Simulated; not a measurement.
The starting structures come from a database of crystals and need not be the phases stable at ambient conditions.

 Where the default PAW files enter, the runs use the earlier of the program's two default sets.

Given:

```
AlGaN2
1.0
    3.14528     0.00000     0.00000
   -1.57264     2.72389     0.00000
    0.00000     0.00000     5.09689
Al Ga N
1 1 2
Direct
  0.00000   0.00000   0.99926
  0.66667   0.33333   0.49717
  0.66667   0.33333   0.11180
  0.00000   0.00000   0.62816
```

Space group of this cell: P3m1. The cell is taken as given.

Computed with r2SCAN (plane waves, PAW).

The current runs along the normal of the first two printed vectors; no spin-orbit coupling. Scaled by the factor s: both lengths across the current (ions clamped). Meshes 12×12×6 and 12×12 across the current in all rows.

```tsv
s	mean pressure (GPa)	band gap (eV)
0.98	8.7	?
1.00	-0.4	3.37
1.02	-7.8	3.12
```

**Question.** Take the slope of the band gap against ln s from the two given rows, extrapolate to s = 0.98, and say what the run there gives.

**Answer.** Slope = (3.12 − 3.37) / ln 1.02 = -12.6 eV. The line gives 3.37 + (-12.6) × ln 0.98, about 3.6 eV. The run gives 3.61 eV, close to the line; the gaps as printed are too coarse to size the small departure from it.
